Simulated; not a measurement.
The parent structure is Pd in the fcc (Cu type) structure (space group Fm-3m, No. 225; a = 3.841 Å; relaxed with 0.1 eV smearing). Axes: x, y, z lie along the cube axes.

The values are results of LDA (PAW, scalar-relativistic without spin-orbit coupling), not measurements.

For the base:

- Shortest interatomic distance = 5.133 bohr

Perturbation: tensor shear ε_xy = +0.57 % (engineering shear γ = 0.0114); the atoms relax in the strained cell.

Q: What does the calculation give for the energy relative to the base after the change?

A: The energy increases by 0.5 meV/atom.

Q: What happens to the stress?

A: The stress (xx, yy, zz, yz, xz, xy; compression positive) amounts to (0.1, 0.1, 0.0, 0.0, 0.0, -1.1) GPa.

Q: How does this affect the shortest interatomic distance?

A: The shortest interatomic distance shrinks by 0.029 bohr to 5.104 bohr.

Whether these cells are dynamically stable was not tested. The final runs are not spin-polarised.
